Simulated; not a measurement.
Bader charge (e) of the atoms of the slab's upper half, from the top down, for a constructed model of the (100) surface of fcc Al, a pseudomorphic layer of Cr in the host's stacking (bottom of the slab: a bare face, its two planes held).

The numbers are results of PBE (plane waves to 420 eV, PAW), not measurements.

Model: 7-atom slab, 11.9 Å thick at the start, 13x13x1 mesh, Fermi-Dirac 0.1 eV, dipole correction, 2 atoms held, the rest relaxed; symmetry of the start imposed; spin-polarised, ending with about 3.7 μB a cell; orders that need a larger cell were not tried, no spin-orbit, no U. It is one candidate, not shown to be the stable structure of the face.

```tsv
atom	depth (Å)	Bader charge (e)
Cr7	0.00	-0.10
Al6	1.73	0.15
Al5	3.81	-0.06
Al4	5.84	0.01
```
